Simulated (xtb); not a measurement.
xtb 6.7.1, GFN2-xTB: [OH2+]C(C(F)(F)F)C(F)(F)F, charge +1, multiplicity 1, 13 atoms. The geometry is a generated start, not checked to be a minimum at this level.

```json
{
 "run_flags": "--grad",
 "method": "GFN2-xTB",
 "--acc": "1 (default)",
 "--etemp (K)": "300 (default)",
 "basis_functions": "43",
 "valence_electrons": "62"
}
```

```xyz
13

O     -0.0312     1.4216     0.5614
C      0.2003     0.3113    -0.3454
C      1.2762    -0.6270     0.3168
F      2.4826    -0.1378     0.1277
F      1.0266    -0.6348     1.6343
F      1.1987    -1.8456    -0.1543
C     -1.1478    -0.4421    -0.6195
F     -1.0719    -1.2299    -1.6549
F     -2.0619     0.5163    -0.8392
F     -1.5308    -1.1075     0.4572
H     -0.1026     1.1140     1.5089
H     -0.8337     1.9460     0.2982
H      0.5955     0.7155    -1.2913
```

Charge 1 and multiplicity 1 are set for this test and not shown to be the ground state.

One run each on 1 thread. Values of broydamp tried: 0.02, 0.05, 0.1, 0.2, 0.4 (default), 0.6, 0.8, 1.

Which value of broydamp needs the fewest SCC iterations, and what happens away from it?

Fewest SCC iterations, within one of each other: 0.4 (default) with 10, 0.6 with 9, 0.8 with 10. The count rises to 16 at 0.02. All converge to one solution.

```json
[
 {"broydamp": "0.02", "SCC iterations": "16", "end": "same solution"},
 {"broydamp": "0.05", "SCC iterations": "13", "end": "same solution"},
 {"broydamp": "0.1", "SCC iterations": "12", "end": "same solution"},
 {"broydamp": "0.2", "SCC iterations": "11", "end": "same solution"},
 {"broydamp": "0.4 (default)", "SCC iterations": "10", "end": "same solution"},
 {"broydamp": "0.6", "SCC iterations": "9", "end": "same solution"},
 {"broydamp": "0.8", "SCC iterations": "10", "end": "same solution"},
 {"broydamp": "1", "SCC iterations": "11", "end": "same solution"}
]
```
